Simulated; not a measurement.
# How far PBE-D3(BJ) and PBEsol-D3(BJ) part for SnSe2, one layer a cell, next layer shifted by a/√3 one way, start R-3m

Start from SnSe$_{2}$ in the CdI2 type structure (space group P-3m1, No. 164; a = 3.840 Å, c = 6.006 Å; layered, stacked along the Cartesian z axis).

(Cell as relaxed with PBE-D3(BJ).)

Levels (PAW): PBE-D3(BJ) (420 eV, no SOC); PBEsol-D3(BJ) (420 eV, scalar-relativistic without spin-orbit coupling).

Each level relaxes its own structure.

```json
[
 {"base": "volume per atom", "PBE-D3(BJ)": "25.57 Å³", "PBEsol-D3(BJ)": "23.86 Å³"},
 {"base": "lattice parameter a", "PBE-D3(BJ)": "3.840 Å", "PBEsol-D3(BJ)": "3.794 Å"},
 {"base": "band gap", "PBE-D3(BJ)": "0.36 eV", "PBEsol-D3(BJ)": "zero"}
]
```

The change: the layers are restacked (one layer a cell, next layer shifted by a/√3 one way, start R-3m; a/√3 is a third of the long diagonal of a hexagonal layer's cell, and shifts in brackets are in units of the in-plane vectors) and relaxed.

| quantity | PBE-D3(BJ) | PBEsol-D3(BJ) |
|---|---|---|
| gap between layers | 2.99 Å | 2.66 Å |
| layer repeat distance | 6.18 Å | 5.83 Å |
| shortest interatomic distance | 2.727 Å | 2.701 Å |
| energy relative to the base (σ→0) (to 0.01 eV only: unlike meshes or grids) | +0.01 eV/atom | +0.02 eV/atom |

PBE-D3(BJ)'s gap between layers lies 0.33 Å above PBEsol-D3(BJ)'s; PBE-D3(BJ)'s layer repeat distance lies 0.345 Å above PBEsol-D3(BJ)'s; PBE-D3(BJ)'s shortest interatomic distance lies 0.026 Å above PBEsol-D3(BJ)'s (1.0 %). Neither level is exact; PBEsol-D3(BJ) is the comparison here, not a measurement.

Whether these cells are dynamically stable was not tested. The final runs are not spin-polarised. Gaps under 0.05 eV, about the width of the smearing, are given as zero. A zero or small gap of SnSe2 can be the functional's error rather than a property of the material.
